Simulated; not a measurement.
# A computed series for Fe: response to strain

Start from Fe in the bcc (W type) structure (space group Im-3m, No. 229; a = 2.832 Å; ferromagnetic).

Strains are applied to the cell and any free atomic positions relax.

Calculations: PBE (PAW; 420 eV plane waves; no spin-orbit coupling).

| isotropic strain (%) | pressure (GPa) |
|---|---|
| -0.67 | 4.2 |
| 0 | 0.0 |
| 0.74 | -4.2 |
| 0.92 | ? |
| 1.06 | -5.9 |
| 1.17 | -6.4 |

Question: Fit P = P₀ − Bδ + Cδ² with δ = (1 + ε)³ − 1 to the rows shown and predict the withheld row.

Answer: Least squares on the printed values gives P₀ = 0.0 GPa, B = 200 GPa, C = 539 GPa (largest residual 0.0 GPa); this predicts -5.2 GPa, and the run gives -5.2 GPa, in agreement.

The magnetic state is the one reached from the starting moments; the real material's order can differ, and small cells can't hold many antiferromagnetic ones. No phonon test of stability was made.
